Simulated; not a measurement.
The reference is LiF in the rock salt structure (space group Fm-3m, No. 225; a = 4.008 Å). Axes: x, y, z lie along the cube axes.

Calculations: PBEsol (PAW; 420 eV plane waves; no spin-orbit coupling).

Before the change:

* **Pressure**: -0.1 kbar
* **Electron mass**: 0.88 mₑ (at Γ)

One thing is altered: uniaxial strain ε_zz = +2.50 %, all other strain components held at zero; the atoms relax in the strained cell.

### Question
Predict the new pressure.

### Answer
The pressure (mean of the normal stresses, compression positive) decreases by 16.1 kbar (-0.1 kbar → -16.2 kbar).

### Question
What happens to the electron mass?

### Answer
The electron mass goes from 0.88 mₑ (at Γ) to 0.87 mₑ (at Γ).

### Question
Predict the new energy relative to the base.

### Answer
The energy grows by 1.8 meV/atom.

### Question
What does the calculation give for the valence-band top at Γ after the change?

### Answer
The valence-band top at Γ (three highest levels, from the VBM) amounts to 0.00, -0.05, -0.05 eV.

The levels and masses belong to the bands next to the band gap. Effective masses come from finite differences of ±0.01 Å⁻¹. No phonon test of stability was made.
